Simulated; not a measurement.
HfO2, carrier doping

Take HfO2 in the rutile structure (space group P4_2/mnm, No. 136; a = 4.8301 Å, c = 3.2097 Å; a cell from a computed database, its experimental status unchecked) as the base.

Carriers are added at fixed cell with a uniform background, and the atoms are relaxed within that cell. The runs are not spin-polarised, so magnetism of the doped carriers was not tried; the Fermi–Dirac width is that of 300 K.

Computed with PBEsol (PAW, without spin-orbit coupling).

Candidates:
(a) electrons 1.0×10^22 cm⁻³
(b) electrons 2.0×10^22 cm⁻³
(c) holes 2.0×10^22 cm⁻³
(d) holes 2.0×10^21 cm⁻³
(e) holes 1.0×10^22 cm⁻³

Before the change:

```
Quantity                        Value
----------------------------  -------
Gap between the host's bands  3.89 eV
```

Order them by gap between the host's bands, lowest first.

(a) electrons 1.0×10^22 cm⁻³ (3.89 eV), (b) electrons 2.0×10^22 cm⁻³ (3.95 eV), (d) holes 2.0×10^21 cm⁻³ (3.98 eV), (e) holes 1.0×10^22 cm⁻³ (4.29 eV), (c) holes 2.0×10^22 cm⁻³ (4.68 eV)

Charged cell with a jellium background: band edges are those of the host's band count, energies are not comparable with the neutral cell, and many-body gap narrowing is missing. With Hf present, leaving out spin-orbit coupling can change the band edges. Whether these cells are dynamically stable was not tested. This is not the structure that HfO2 has at room temperature and ambient pressure.
